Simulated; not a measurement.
Start of a relaxation of (GaAs)2/(InAs)18 zinc blende (001) superlattice on GaAs:

```xyz
40
Lattice="4.0642 0.0000 0.0000 0.0000 4.0642 0.0000 0.0000 0.0000 64.1400" Properties=species:S:1:pos:R:3 pbc="T T T"
Ga     0.0000     0.0000     0.0000
As     2.0321     0.0000     1.4354
Ga     2.0321     2.0321     2.8709
As     0.0000     2.0321     4.3063
In     0.0000     0.0000     5.9285
As     2.0321     0.0000     7.5507
In     2.0321     2.0321     9.1728
As     0.0000     2.0321    10.7950
In     0.0000     0.0000    12.4172
As     2.0321     0.0000    14.0394
In     2.0321     2.0321    15.6615
As     0.0000     2.0321    17.2837
In     0.0000     0.0000    18.9059
As     2.0321     0.0000    20.5281
In     2.0321     2.0321    22.1502
As     0.0000     2.0321    23.7724
In     0.0000     0.0000    25.3946
As     2.0321     0.0000    27.0167
In     2.0321     2.0321    28.6389
As     0.0000     2.0321    30.2611
In     0.0000     0.0000    31.8833
As     2.0321     0.0000    33.5054
In     2.0321     2.0321    35.1276
As     0.0000     2.0321    36.7498
In     0.0000     0.0000    38.3719
As     2.0321     0.0000    39.9941
In     2.0321     2.0321    41.6163
As     0.0000     2.0321    43.2385
In     0.0000     0.0000    44.8606
As     2.0321     0.0000    46.4828
In     2.0321     2.0321    48.1050
As     0.0000     2.0321    49.7272
In     0.0000     0.0000    51.3493
As     2.0321     0.0000    52.9715
In     2.0321     2.0321    54.5937
As     0.0000     2.0321    56.2158
In     0.0000     0.0000    57.8380
As     2.0321     0.0000    59.4602
In     2.0321     2.0321    61.0824
As     0.0000     2.0321    62.7045
```

Computed with PBE (plane waves to 420 eV, PAW). No spin–orbit coupling. Its k-point mesh 8×8×1, Fermi–Dirac width 0.01 eV.

Held fixed: cell quantities a, b, angles; free forces relaxed under 0.02 eV/Å.

Question: What does it relax into, and how much energy is released?

Answer: The energy falls by 0.164 eV, and the end has space group P-4m2, which the start had and the run cannot lower.

```xyz
40
Lattice="4.0642 0.0000 0.0000 0.0000 4.0642 0.0000 0.0000 0.0000 65.4662" Properties=species:S:1:pos:R:3 pbc="T T T"
Ga     0.0000     0.0000     0.0240
As     2.0321     0.0000     1.4651
Ga     2.0321     2.0321     2.9063
As     0.0000     2.0321     4.3314
In     0.0000     0.0000     6.0024
As     2.0321     0.0000     7.6595
In     2.0321     2.0321     9.3182
As     0.0000     2.0321    10.9778
In     0.0000     0.0000    12.6369
As     2.0321     0.0000    14.2965
In     2.0321     2.0321    15.9553
As     0.0000     2.0321    17.6147
In     0.0000     0.0000    19.2732
As     2.0321     0.0000    20.9322
In     2.0321     2.0321    22.5906
As     0.0000     2.0321    24.2493
In     0.0000     0.0000    25.9074
As     2.0321     0.0000    27.5658
In     2.0321     2.0321    29.2239
As     0.0000     2.0321    30.8821
In     0.0000     0.0000    32.5401
As     2.0321     0.0000    34.1982
In     2.0321     2.0321    35.8563
As     0.0000     2.0321    37.5143
In     0.0000     0.0000    39.1725
As     2.0321     0.0000    40.8306
In     2.0321     2.0321    42.4890
As     0.0000     2.0321    44.1471
In     0.0000     0.0000    45.8058
As     2.0321     0.0000    47.4642
In     2.0321     2.0321    49.1232
As     0.0000     2.0321    50.7817
In     0.0000     0.0000    52.4411
As     2.0321     0.0000    54.0999
In     2.0321     2.0321    55.7595
As     0.0000     2.0321    57.4186
In     0.0000     0.0000    59.0782
As     2.0321     0.0000    60.7369
In     2.0321     2.0321    62.3940
As     0.0000     2.0321    64.0650
```
